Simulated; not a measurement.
BaTiO3/KTaO3 cubic perovskite (001) superlattice Ba4K4Ta3Ti5O24 on BaTiO3, with like interfaces (BaTiO3 held in this type, which need not be the stable form; untilted and non-polar, as the cell's symmetry holds it, where a distortion can lie lower)

A (001) superlattice of 4 unit cells of BaTiO3 and 4 of KTaO3 (both in the cubic perovskite type), in-plane lattice that of BaTiO3; the last plane of KTaO3 is replaced by that of BaTiO3, so both interfaces are alike; the cell holds Ba4O24Ti5K4Ta3 (BaTiO3 held in this type, which need not be the stable form; untilted and non-polar, as the cell's symmetry holds it, where a distortion can lie lower).

Level of theory: PBE (plane waves to 420 eV, PAW). Spin–orbit coupling is left out; the runs are not spin-polarised. Its k-point mesh 9×9×1, Fermi–Dirac width 0.05 eV.

| Item | Result |
|---|---|
| period | 32.29 Å |
| in-plane lattice vector | 4.019 Å |
| PBE gap of the superlattice by band count | none: the replaced plane puts Ti⁴⁺ where Ta⁵⁺ would be, which leaves the cell one electron short of filled valence bands, so that it is metallic by its composition (this says nothing of the gaps of BaTiO3 and KTaO3) |
| band offsets | not given, since the middle of a layer isn't like its bulk (the averaged potential bends, or planes rumple or pair) |

```xyz
40
Lattice="4.0193 0.0000 0.0000 0.0000 4.0193 0.0000 0.0000 0.0000 32.2872" Properties=species:S:1:pos:R:3 pbc="T T T"
Ba     0.0000     0.0000     1.9655
O      2.0096     2.0096     2.0900
Ti     2.0096     2.0096     3.9745
O      2.0096     0.0000     4.0630
O      0.0000     2.0096     4.0630
Ba     0.0000     0.0000     6.0529
O      2.0096     2.0096     6.1055
Ti     2.0096     2.0096     8.0867
O      2.0096     0.0000     8.0867
O      0.0000     2.0096     8.0867
Ba     0.0000     0.0000    10.1205
O      2.0096     2.0096    10.0679
Ti     2.0096     2.0096    12.1988
O      2.0096     0.0000    12.1104
O      0.0000     2.0096    12.1104
Ba     0.0000     0.0000    14.2079
O      2.0096     2.0096    14.0834
Ti     2.0096     2.0096    16.3044
O      2.0096     0.0000    16.1448
O      0.0000     2.0096    16.1448
K      0.0000     0.0000    18.1511
O      2.0096     2.0096    18.1940
Ta     2.0096     2.0096    20.2044
O      2.0096     0.0000    20.2048
O      0.0000     2.0096    20.2048
K      0.0000     0.0000    22.2145
O      2.0096     2.0096    22.2180
Ta     2.0096     2.0096    24.2303
O      2.0096     0.0000    24.2303
O      0.0000     2.0096    24.2303
K      0.0000     0.0000    26.2460
O      2.0096     2.0096    26.2426
Ta     2.0096     2.0096    28.2562
O      2.0096     0.0000    28.2558
O      0.0000     2.0096    28.2558
K      0.0000     0.0000    30.3095
O      2.0096     2.0096    30.2666
Ti     2.0096     2.0096    -0.1310
O      2.0096     0.0000     0.0286
O      0.0000     2.0096     0.0286
```
